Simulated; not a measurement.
**A computed series for V3Ge: response to strain**

Consider V3Ge in the A15 (Cr3Si type) structure (space group Pm-3n, No. 223; a = 4.738 Å; weakly magnetic (sensitive to the mesh)). Axes: x, y, z lie along the cube axes.

Strains are applied to the cell and any free atomic positions relax; under biaxial strain the out-of-plane vector relaxes too.

Computed with r2SCAN, PAW, 500 eV (without spin-orbit coupling), earlier PAW set.

Notes on the quantities. energy relative to the base: free energy F.

| case | volume per atom | energy relative to the base | space group |
|---|---|---|---|
| base | 13.30 Å³ | 0 meV/atom | Pm-3n (No. 223) |
| biaxial strain −1.71 %, plane normal [110], relaxed out of plane | 13.08 Å³ | … | Cccm (No. 66) |
| biaxial strain +0.76 %, plane normal [110], relaxed out of plane | 13.38 Å³ | … | Cccm (No. 66) |
| isotropic strain +1.74 % | 14.00 Å³ | +21 meV/atom | Pm-3n (No. 223) |
| isotropic strain +3.90 % | 14.91 Å³ | +99 meV/atom | Pm-3n (No. 223) |
| uniaxial strain ε_xx = −5.37 % | 12.58 Å³ | +40 meV/atom | P4_2/mmc (No. 131) |
| uniaxial strain ε_yy = −3.01 % | 12.90 Å³ | … | P4_2/mmc (No. 131) |
| tensor shear ε_yz = +1.52 % | 13.29 Å³ | +2.2 meV/atom | Cccm (No. 66) |
| tensor shear ε_xz = −0.52 % | 13.30 Å³ | +0.3 meV/atom | Cccm (No. 66) |

Task: What belongs in the blanks?

Result: 
- biaxial strain −1.71 %, plane normal [110], relaxed out of plane, energy relative to the base: +7.0 meV/atom
- biaxial strain +0.76 %, plane normal [110], relaxed out of plane, energy relative to the base: +1.2 meV/atom
- uniaxial strain ε_yy = −3.01 %, energy relative to the base: +12 meV/atom

The magnetic state is the one reached from the starting moments; the real material's order can differ, and small cells can't hold many antiferromagnetic ones. Without a gap, meshes like the base's 10×10×10 leave anisotropic stresses uncertain by several tenths of a GPa, and small strain energies with them. Whether these cells are dynamically stable was not tested. Seeded moments were not kept for uniaxial strain ε_xx = −5.37 % and uniaxial strain ε_yy = −3.01 %.
